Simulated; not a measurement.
Results of PBEsol (plane waves, PAW) for BN (R3m, No. 160, 2 atoms in the cell; start mp-13150; a measured phase of this formula has another space group).

Numerical settings: plane-wave cutoff 520 eV, 16×16×16 k mesh, Fermi–Dirac smearing 0.01 eV, scalar-relativistic PAW data made under PBE.

Cell (relaxed at this level):

```yaml
crystal:
  lattice:
    - [1.25212, 0.72291, 3.49190]
    - [-1.25212, 0.72291, 3.49190]
    - [0.00000, -1.44583, 3.49190]
  atoms:
    - { symbol: B, position: [0.99962, 0.99962, 0.99962] }
    - { symbol: N, position: [0.33281, 0.33281, 0.33281] }
```

### Question
Give the computed band gap and direct gap at Γ.

### Answer

- band gap = 4.21 eV (on the SCF k mesh)
- direct gap at Γ = 6.07 eV

Note: the relaxation could not lower the start's symmetry, so the cell can be a saddle point above a distorted one; the cell has widely spaced layers and the level no dispersion term, so their spacing and the moduli can rest on weak binding.

Computed values are for the static lattice.

Computing time: very roughly 60 core-seconds.

A start named mp-… is a Materials Project structure, which need not be a measured phase.
